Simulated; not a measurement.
A stack in vacuum: Ir-slab (2×2) on GaN-ML (√3×√3), twisted by 210.0° (the planes next to the gap being Ga/N below and Ir above; GaN-ML a predicted or substrate-bound sheet, here free; layers strained to one cell); the local minimum reached from a spacing of 2.1 Å, and another start can end elsewhere.

All values below come from PBE+D3(BJ) (plane waves to 420 eV, PAW). No spin–orbit coupling. Its k-point mesh 9×9×1, Fermi–Dirac width 0.05 eV. A dipole correction is on.

Q: Predict its spacing, binding and band alignment.

A: 
* **gap between facing atomic planes**: 2.40 Å
* **step of the vacuum level across the stack (top less bottom)**: +0.75 eV
* **in-plane strain of Ir-slab against the same thin slab relaxed alone**: +3.5 %
* **interaction energy of the frozen layers**: -101.3 meV/Å²
* **interaction energy without the D3 term at this geometry**: -47.8 meV/Å²
* **work functions of the lower and upper faces**: 4.69 and 5.44 eV
* **estimate of the barrier from a rigid shift of the sheet's edges**: withheld, since binding this strong or this close can mix the sheet's bands with the metal's
* **work function of the free Ir-slab face**: 5.48 eV
* **electron barrier by the Schottky–Mott rule, from the layers frozen as in the stack**: 2.85 eV, which is more than the frozen sheet's PBE gap of 2.06 eV: the rule puts the metal's Fermi level below the sheet's valence band edge, so this is no real barrier and charge would flow between the layers
